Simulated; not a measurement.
Base system: Ce in the fcc (Cu type) structure (space group Fm-3m, No. 225; a = 4.751 Å; relaxed with 0.1 eV smearing). Axes: x, y, z lie along the cube axes.

Level of theory: PBE (PAW; 420 eV plane waves; no spin-orbit coupling), earlier PAW set.

A first run, uniaxial strain ε_yy = +1.17 %, gives secant values C11 ≈ 55 GPa and C12 ≈ 24 GPa from its stress. A second run applies isotropic strain −1.95 %.

### Question
What does linear elasticity predict for the bulk modulus −ΔP/(ΔV/V₀) in the second run, and what does the run give?

### Answer
Linear elasticity: (C11 + 2 C12)/3 = 34 GPa. The run gives 41 GPa; any difference comes from nonlinear terms at these strains and numerical noise.

Open 4f shells without U are poorly described, and the f state was not checked. No phonon test of stability was made. All final runs are without spin polarisation.
